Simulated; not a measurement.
Model: Si(111) 1x1 surface, 6 top atoms, 3 bilayers, bottom bilayer H-capped and fixed, every top atom capped by Br; cell 11.5 x 6.6 Å; about 7 Å thick over the host's atoms, 18 atoms held. Method: PBE-D3(BJ) (plane waves to 420 eV, PAW). Sampling: 1x2x1 k points. The slab states were run without spin polarisation. No spin-orbit coupling. Results hold for this slab, coverage and mesh. No zero-point or entropy terms are included. Each state was relaxed from one prepared geometry.

One SiH2 a cell is brought to Si(111):Br. Relaxed result near the molecule:

```
atom    x (Å)  y (Å)   z (Å)
------  -----  -----  ------
Br(30)  4.048  0.582  13.611
Br(31)  5.654  3.653  12.195
Br(46)  7.563  0.050  11.700
Si(d0)  5.488  2.220  13.924
H(d1)   5.004  3.081  15.032
H(d2)   6.842  1.665  14.167
```

Task: What has formed, what is the energy change from the free SiH2 and the slab before, and how much of it is dispersion?

Result: SiH2 has pulled two Br atoms off the surface and become SiH2Br2, which leaves two surface Si atoms bare. The energy change is -1.07 eV (negative: downhill); the D3 term gives -0.19 eV of it. It holds for paired electrons on the bare Si atoms, as spin polarisation was not tried. Bonds in the new molecule: Br(30)-Si(d0) 2.20 Å, Br(31)-Si(d0) 2.25 Å.
